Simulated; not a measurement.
Unnamed-code run on LaZnSbO (P4/nmm, 8 atoms in the cell): self-consistent single point.

Method of the run: PBEsol+U, PAW files made with PBE (plane waves; the unnamed code).

```xyz
8
Lattice="4.2684 0.0000 0.0000 0.0000 4.2684 0.0000 0.0000 0.0000 9.7164" Properties=species:S:1:pos:R:3 pbc="T T T"
La     0.0000     2.1342     8.5571
La     2.1342     0.0000     1.1593
Zn     0.0000     0.0000     4.8582
Zn     2.1342     2.1342     4.8582
Sb     2.1342     0.0000     6.6086
Sb     0.0000     2.1342     3.1078
O      2.1342     2.1342     0.0000
O      0.0000     0.0000     0.0000
```

Reference input (self-consistent single point, DFT, PBEsol, plane waves, PAW files made with PBE): kpoints.mp_grid.grid = 5 5 3; hamiltonian.xc = pbesol; hamiltonian.pseudopotentials = {kind: paw} (the program's default PAW files); scf.occupations.method = gaussian; scf.occupations.width = 0.2 eV. This run's input differs from it in these lines:

Unnamed-code input:
```diff
@@ -20,2 +20,6 @@
   pseudopotentials: { paw: { folder: ./paw }, kind: paw }
+  hubbard:
+    sites:
+      - { species: Zn, l: d, u_eff: 8.0 }
+    projectors: ortho-atomic
 scf:
```

Output (repeated stretches shortened):

```
SCF iter   1: F=—  HF=-32833.057247 eV  |F-HF|=—  |Δ(HF+E_count)|=         —  Δρ=7.56e-2  dr2=1.02e1  ethr=3.10e-3  ⟨swp⟩=7.4  Hψ=2802  notcnv=0
all-band conjugate gradients solve this SCF's bands
preconditioner: auto → Kerker (q_TF=auto, 2.428 Å⁻¹)
SCF iter   2: F=—  HF=-32831.594157 eV  |F-HF|=—  |Δ(HF+E_count)|=    1.46e0  Δρ=2.86e-2  dr2=1.19e0  ethr=3.10e-3  ⟨swp⟩=6.2  Hψ=1729  notcnv=0  defer=1
   [... lines left out ...]
SCF iter  12: F=—  HF=-32831.509847 eV  |F-HF|=—  |Δ(HF+E_count)|=   2.98e-9  Δρ=7.01e-6  dr2=1.15e-7  ethr=9.00e-10  ⟨swp⟩=2.2  Hψ=1091  notcnv=0  defer=47
SCF iter  13: F=-32831.509847 eV  HF=-32831.509847 eV  |F-HF|=3.26e-8  |Δ(HF+E_count)|=   3.04e-8  Δρ=5.39e-6  dr2=5.03e-8  ethr=1.14e-10  ⟨swp⟩=17.1  Hψ=3671  notcnv=0
the last iteration of the SCF fills more bands at one k-point than at another …
SCF 1 converged in 13 iterations: F = -32831.509847 eV  dr2 = 5.03e-8
Free energy (F): -32831.509847 eV
Internal energy: -32831.494534 eV  (E = F + TS)
E sigma→0 (E₀):  -32831.502190 eV
Entropy (-TS):   -0.015313 eV (-1.914 meV/atom)
Fermi energy:    10.483015 eV
--- Forces (eV/Å), atoms counted from 1 ---
  atom   1  La     0.00000000     0.00000000     0.37905570
  atom   2  La    -0.00000000     0.00000000    -0.37905570
  atom   3  Zn    -0.00000000     0.00000000    -0.00000000
  atom   4  Zn     0.00000000     0.00000000     0.00000000
  atom   5  Sb    -0.00000000     0.00000000    -0.20208320
  atom   6  Sb     0.00000000     0.00000000     0.20208320
  atom   7  O      0.00000000     0.00000000     0.00000000
  atom   8  O     -0.00000000     0.00000000    -0.00000000
--- Stress (GPa, compression-positive) ---
       -4.528613       0.000000      -0.000000
        0.000000      -4.528613       0.000000
       -0.000000       0.000000      -4.329334
  P = ⅓ Tr σ = -4.4622 GPa (-44.622 kbar)
  The stress holds the Pulay correction. Without it, at fixed plane waves, as pw.x and ABINIT print it: P = -4.5768 GPa
Occupation matrices written to occupation_matrices
```

The run converged in 13 iterations. Against the reference run the pressure goes from -4.72 to -4.46 GPa and the largest force goes from 0.362 to 0.379 eV/Å.

The starting cell comes from a database of computed structures (which also holds hypothetical and non-ambient phases and stackings), without a prior relaxation at this level. Its lattice was rescaled by a random factor within 2.5 % of one. Spin polarisation is off. The U value is a test value. With a pressure of about -4 GPa the cell is away from its equilibrium volume at this level. The unnamed code's pressure includes its estimate of the finite-basis (Pulay) stress.
